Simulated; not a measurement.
## Several settings converged on Cu3Sn (Fm-3m, 4 atoms in the cell)

```
Cu3Sn
1.0
    0.00000     3.06761     3.06761
    3.06761     0.00000     3.06761
    3.06761     3.06761     0.00000
Cu Sn
3 1
Direct
  0.50000   0.50000   0.50000
  0.75000   0.75000   0.75000
  0.25000   0.25000   0.25000
  0.00000   0.00000   0.00000
```

Base method: LDA (PW92), default PAW files made with PBE (plane waves).

Base settings: basis.ecutwfc = 420 eV; kpoints.mp_grid.grid = 9 9 9; hamiltonian.xc = lda; hamiltonian.pseudopotentials = {kind: paw} (the program's default PAW files); scf.occupations.method = fermi_dirac; scf.occupations.width = 0.1 eV.

Core times come from one kind of shared machine, to one figure; runs under 30 s give none.

**Zone-centre phonons against the cutoff**

In this ladder: phonons.method = dfpt.

The mesh stays at the base's, so the ladder's end is converged at best in this setting alone.

Frequencies are those of the unrelaxed cell, without the LO-TO term of polar crystals.

Only quantities that move along the ladder and can be compared are tabulated.

```csv
basis.ecutwfc,highest zone-centre frequency (cm⁻¹),lowest optical frequency (cm⁻¹),core time / last (rough)
210 eV,153.2,70.9,0.3
250 eV,117.2,31.5,0.4
295 eV,167.8,110.8,0.5
355 eV,163.7,95.0,0.6
420 eV,163.0,95.1,0.6
505 eV,162.9,94.9,0.8
630 eV,162.8,94.9,1
```

Coarsest basis.ecutwfc that holds the highest zone-centre frequency within 2 cm⁻¹ of the last step, with all finer ones: 355 eV; the step before is off by 5.0 cm⁻¹.

Coarsest basis.ecutwfc that holds the lowest optical frequency within 1 cm⁻¹ of the last step, with all finer ones: 355 eV; the step before is off by 16 cm⁻¹.

**Zone-centre phonons against the mesh**

In this ladder: phonons.method = dfpt.

Frequencies are those of the unrelaxed cell, without the LO-TO term of polar crystals.

Only quantities that move along the ladder and can be compared are tabulated.

| kpoints.mp_grid.grid | highest zone-centre frequency (cm⁻¹) | lowest optical frequency (cm⁻¹) | core time / last (rough) |
|---|---|---|---|
| 3 3 3 | 165.7 | 109.6 | – |
| 4 4 4 | 164.4 | 98.2 | – |
| 5 5 5 | 162.7 | 98.3 | – |
| 6 6 6 | 162.8 | 93.3 | 0.05 |
| 7 7 7 | 162.5 | 92.5 | 0.07 |
| 11 11 11 | 163.1 | 96.0 | 0.2 |
| 17 17 17 | 162.9 | 95.2 | 1 |

Coarsest kpoints.mp_grid.grid that holds the highest zone-centre frequency within 1 cm⁻¹ of the last step, with all finer ones: 5 5 5; the step before is off by 1.5 cm⁻¹.

Coarsest kpoints.mp_grid.grid that holds the lowest optical frequency within 2 cm⁻¹ of the last step, with all finer ones: 11 11 11, at about 0.2 of the last step's time; the step before is off by 2.6 cm⁻¹.

**The force threshold of a relaxation**

On Cu₃Sn (I4mm, 4 atoms in the cell): one atom moved by 0.15 angstrom.

In this ladder: relax = atoms.

The mesh stays at the base's, so the ladder's end is converged at best in this setting alone.

Only quantities that move along the ladder and can be compared are tabulated.

| relax.f_tol | largest force left (eV/Å) | relaxation steps | core time / last (rough) |
|---|---|---|---|
| 0.2 eV/Å | 0.0152 | 3 | 0.7 |
| 0.1 eV/Å | 0.0152 | 3 | 0.6 |
| 0.05 eV/Å | 0.0152 | 4 | 0.8 |
| 0.02 eV/Å | 0.0152 | 4 | 0.9 |
| 0.005 eV/Å | 0.0003 | 4 | 0.9 |
| 0.001 eV/Å | 0.0003 | 5 | 1 |

Coarsest relax.f_tol that holds the largest force left within 0.01 eV/Å of the last step, with all finer ones: 0.005 eV/Å; the step before is off by 0.015 eV/Å.

On the base run: the starting cell comes from a database of computed structures (which also holds hypothetical and non-ambient phases and stackings), without a prior relaxation at this level. Its lattice was rescaled by up to half a per cent. Spin polarisation is off. In the base run, with a pressure of about -9 GPa the cell is away from its equilibrium volume at this level.

Keys are those of the program.
